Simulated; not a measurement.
BAs under load (space group R3m), the program with r2SCAN with spin-orbit coupling, rigid bands. Condition of this run: uniaxial stress along [111] of -16 GPa (compression positive) (the target of the relaxation). Band gap 1.09 eV, N_c = 7.36e19 cm⁻³ and N_v = 5.03e18 cm⁻³ at 300 K, direction-averaged conductivity masses of 0.341 mₑ (electrons) and 0.308 mₑ (holes). Take k_BT = 0.02585 eV.

**Question.** What built-in voltage has an abrupt junction with N_A = 1e16 and N_D = 1e18 cm⁻³, all dopants ionised?

**Answer.** V_bi = E_g/e − (k_BT/e) ln(N_c N_v/(N_A N_D)) = 1.09 − 0.02585 × 10.52 = 0.82 V, for the computed gap.

**Question.** What thermal injection velocity √(2k_BT/πm) do the direction-averaged masses give for a ballistic channel?

**Answer.** 9.21e6 cm/s for electrons and 9.69e6 cm/s for holes, a ratio of √(m_h/m_e) = 0.950, for dilute carriers. The load makes both masses strongly anisotropic, so a real channel's value depends on its direction: along [111] electrons are lighter than holes.

**Question.** Find the intrinsic carrier density and the intrinsic Fermi level.

**Answer.** n_i = √(N_c N_v) exp(−E_g/2k_BT) = 1.92e19 × exp(−21.08) = 1.3e10 cm⁻³. The level lies (k_BT/2) ln(N_v/N_c) = -35 meV from mid-gap (positive towards the conduction band). Each 0.1 eV added to the gap lowers n_i by a factor of 6.9.

Rigid bands with the computed gap; masses take one relaxation time for all states. Geometry: cell and atoms relaxed with PBEsol.
